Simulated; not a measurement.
Base system: TlCl in the CsCl type structure (space group Pm-3m, No. 221; a = 3.9001 Å). Axes: x, y, z lie along the cube axes.

Calculations: unnamed code, PBE, PAW, cutoff 420 eV, no SOC.

It is then changed as follows: the cell is stretched by 2.00 % along z with no lateral relaxation; the atoms relax in the strained cell.

### Question
Predict the stress tensor and what it implies for the stiffness.

### Answer
Stress of the strained cell less that of the base (GPa, compression positive):
```
  -0.24    0.00    0.00
   0.00   -0.24    0.00
   0.00    0.00   -0.77
```

Then −Δσ_ii/ε with ε = 0.0200 gives secant stiffness values (nonlinear terms included at this strain): C33 ≈ 38 GPa.

Stability against distortions was not tested.
